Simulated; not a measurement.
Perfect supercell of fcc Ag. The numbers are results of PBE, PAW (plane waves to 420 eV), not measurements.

Input file:

Input:
```yaml
crystal:
  lattice:
    - [4.14842968, 0.0, 0.0]
    - [0.0, 4.14842968, 0.0]
    - [0.0, 0.0, 4.14842968]
  atoms:
    - { symbol: Ag, position: [0.0, 0.0, 0.0] }
    - { symbol: Ag, position: [0.0, 0.5, 0.5] }
    - { symbol: Ag, position: [0.5, 0.0, 0.5] }
    - { symbol: Ag, position: [0.5, 0.5, 0.0] }
  supercell: [2, 2, 2]
basis:
  ecutwfc: 420
  ecutrho_ratio: 4
  xc_grid: 2
kpoints:
  mp_grid: { grid: [6, 6, 6], shift: [0.5, 0.5, 0.5] }
hamiltonian:
  xc: pbe
  dispersion: none
  pseudopotentials: { kind: paw }
scf:
  n_extra_bands: 70
  occupations: { method: fermi_dirac, width: 0.05 }
checkpoint:
  read: host.run
  write: host.mesh.run
  write_every: 1000
  write_wavefunctions: false
output:
  forces: true
  eigenvalues: true
  eigenstates:
    kpoints:
      - [0.0, 0.0, 0.0]
    e_range: [-1.0, 1.0]
    localisation: true
```

Program output, shortened and rounded:

```
WARN dft: RAYON_NUM_THREADS=4 ignored (pool sized by the plan → 4); use --threads N
Pseudopotentials: kind: paw
Pseudopotential: Ag, paw, valence charge 19
Functional definition: PBE
Crystal: 32 atoms, lattice volume = 571.138 Å³
Basis set: ecut = 420 eV, 11075 PW (Γ), exchange–correlation on 120×120×120 points (8 copies of the dense FFT grid, shifted against one another)
Bands: 374, of which v1, the nominal top of the filled ones, is band 304 counted from 1 (303 counted from 0)
Symmetry: 1536 space group operations
Space group: Fm-3m (ITA 225), of the structure as read, at distance tolerance 8.3e-5 Å
k-points: 10 of 216
Initial density: read from a saved state, or passed on in memory by an earlier SCF of this step, an earlier step, the calling program or the single point that …
Stability of the state it starts from, as read at its close in the unpolarized treatment …
Initial wavefunctions: pseudopotential atomic-orbital guess
Eigensolver: davidson
Functional: x = pbe(κ = 0.804, μ = 0.219515), c = pbe(β = 0.066725)
iter 1 solved again at ethr=1.22e-9 eV; its pass at ethr=3.10e-3 eV (dr2=7.42e-6 eV) is discarded
SCF iter   1: F=—  HF=-242897.785384 eV  |F-HF|=—  |Δ(HF+E_count)|=         —  Δρ=4.80e-7  dr2=1.14e-9  ethr=1.22e-9  ⟨swp⟩=4.0  Hψ=24606  notcnv=0
all-band conjugate gradients solve this SCF's bands
preconditioner: auto → Kerker (q_TF=auto, 2.757 Å⁻¹)
SCF iter   2: F=-242897.785384 eV  HF=-242897.785384 eV  |F-HF|=5.82e-11  |Δ(HF+E_count)|=   3.19e-8  Δρ=3.49e-7  dr2=6.25e-10  ethr=1.00e-12  ⟨swp⟩=7.2  Hψ=12482  notcnv=0
SCF 1 converged in 2 iterations: F = -242897.785384 eV  dr2 = 6.25e-10
NSCF: frozen V_eff on 1 k-points
SCF converged after 2 iterations
Free energy (F): -242897.785384 eV
Harris-Foulkes:  -242897.785384 eV  (|F-HF|=5.82e-11)
Internal energy: -242897.725035 eV  (E = F + TS)
E sigma→0 (E₀):  -242897.755210 eV
Entropy (-TS):   -0.060349 eV (-1.886 meV/atom)
Fermi energy:    16.392799 eV
--- Per-component energies (eV) ---
  E_band       = -8028.687255
  E_kinetic    = 16862.777122
  E_local      = -72473.683136  (includes V_loc(G=0)·N_el)
  E_nonlocal   = 2561.158142
  E_hartree    = 32849.822600
  E_xc         = -5911.050674
  E_vxc        = -7510.189175  (∫ρ·V_xc dr)
  E_paw        = -124864.323144  (= ΣΔE_a)
  E_vpaw       = -13168.409840  (= ΣTr[D̂ρ^β])
  E_aug_tail   = 0.010498  (compensation charges beyond the density's cutoff)
  E_ewald      = -91922.436443
  E_smearing   = -0.060349  (= −TS)
  E_closure    = 0.000000  (closes the sum)
  Σ components = -242897.785384   (vs F -242897.785384, Δ=0.00e0)
  [band-id]    e_kinetic+e_local+e_nonlocal+2·e_hartree+e_vxc+e_vpaw+e_augmentation_tail = -8028.691190   (vs E_band -8028.687255, Δ=-3.94e-3)
--- Forces (eV/Å), atoms counted from 1 ---
  atom   1  Ag     0.00000000    -0.00000000     0.00000000
  atom   2  Ag    -0.00000000    -0.00000000    -0.00000000
  atom   3  Ag     0.00000000    -0.00000000     0.00000000
  atom   4  Ag     0.00000000     0.00000000    -0.00000000
  atom   5  Ag    -0.00000000    -0.00000000     0.00000000
  atom   6  Ag     0.00000000    -0.00000000     0.00000000
  atom   7  Ag     0.00000000    -0.00000000    -0.00000000
  atom   8  Ag     0.00000000    -0.00000000    -0.00000000
  atom   9  Ag     0.00000000     0.00000000     0.00000000
  atom  10  Ag     0.00000000    -0.00000000     0.00000000
  atom  11  Ag    -0.00000000     0.00000000    -0.00000000
  atom  12  Ag    -0.00000000     0.00000000     0.00000000
  atom  13  Ag     0.00000000     0.00000000    -0.00000000
  atom  14  Ag     0.00000000     0.00000000    -0.00000000
  atom  15  Ag    -0.00000000     0.00000000    -0.00000000
  atom  16  Ag    -0.00000000     0.00000000    -0.00000000
  atom  17  Ag     0.00000000     0.00000000     0.00000000
  atom  18  Ag     0.00000000    -0.00000000    -0.00000000
  atom  19  Ag    -0.00000000    -0.00000000     0.00000000
  atom  20  Ag    -0.00000000     0.00000000     0.00000000
  atom  21  Ag     0.00000000    -0.00000000    -0.00000000
  atom  22  Ag    -0.00000000     0.00000000    -0.00000000
  atom  23  Ag    -0.00000000    -0.00000000     0.00000000
  atom  24  Ag     0.00000000    -0.00000000    -0.00000000
  atom  25  Ag    -0.00000000     0.00000000    -0.00000000
  atom  26  Ag    -0.00000000     0.00000000     0.00000000
  atom  27  Ag     0.00000000     0.00000000    -0.00000000
  atom  28  Ag     0.00000000    -0.00000000    -0.00000000
  atom  29  Ag    -0.00000000    -0.00000000    -0.00000000
  atom  30  Ag    -0.00000000     0.00000000    -0.00000000
  atom  31  Ag     0.00000000     0.00000000     0.00000000
  atom  32  Ag     0.00000000     0.00000000     0.00000000
  max |Σ_I F_I| component: 2.08e-25 eV/Å
--- Band table (eV; the first three rows and the last of 10) ---
  k-point 0: bands = [bands 293 to 314 of 374] ["13.5947", "13.5947", "13.5947", "15.0538", "15.0538", "15.0538", "15.6889", "15.8051", "15.8051", "15.8051", "15.8051", "15.8051", "15.8051", "16.1607", "16.1607", "16.1607", "16.5903", "16.5903", "16.5903", "17.9494", "17.9494", "17.9494"]
  k-point 1: bands = [bands 293 to 314 of 374] ["13.5902", "13.5902", "13.8940", "14.4300", "14.4300", "15.0553", "15.1245", "15.1245", "15.3215", "15.8331", "15.8331", "16.0801", "16.0801", "16.5410", "16.6288", "16.7000", "16.7000", "17.1183", "17.4984", "17.4984", "18.2924", "18.2924"]
  k-point 2: bands = [bands 293 to 314 of 374] ["13.9079", "13.9079", "13.9926", "13.9926", "14.5265", "14.5265", "14.8869", "15.0705", "15.1351", "15.8904", "15.8904", "15.9765", "15.9765", "16.0027", "16.6840", "16.6939", "17.7393", "17.7393", "18.5373", "18.5373", "18.8886", "18.8886"]
  k-point 9: bands = [bands 293 to 314 of 374] ["13.4683", "13.4882", "13.4882", "13.4882", "16.2837", "16.2837", "16.2837", "16.7636", "16.7636", "16.7636", "16.7636", "16.7636", "16.7636", "17.1418", "17.1418", "17.1418", "17.4628", "17.4628", "17.4628", "17.9816", "17.9816", "17.9816"]
```
